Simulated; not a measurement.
Base system: NaOH (space group P2_1/m, No. 11; a = 3.405 Å, b = 3.371 Å, c = 5.698 Å, α = 90.00°, β = 107.23°, γ = 90.00°; layered, stacked along the Cartesian z axis).

Modification: a hydrostatic pressure of 5 GPa.

Levels (PAW): PBEsol (420 eV, no spin-orbit coupling); HSE06 (420 eV, spin-orbit coupling left out).

The geometry is relaxed with PBEsol.

* **PBEsol band gap**: 3.81 eV

Problem. What does HSE06 give at this geometry for the band gap?

Solution. The band gap grows by 1.93 eV to 5.74 eV.

Single points use the geometry relaxed with PBEsol. Load acts through the strain it causes; cell and atoms are relaxed under it. Whether these cells are dynamically stable was not tested. No other phases were tried under pressure. No dispersion term is included in the PBEsol runs.
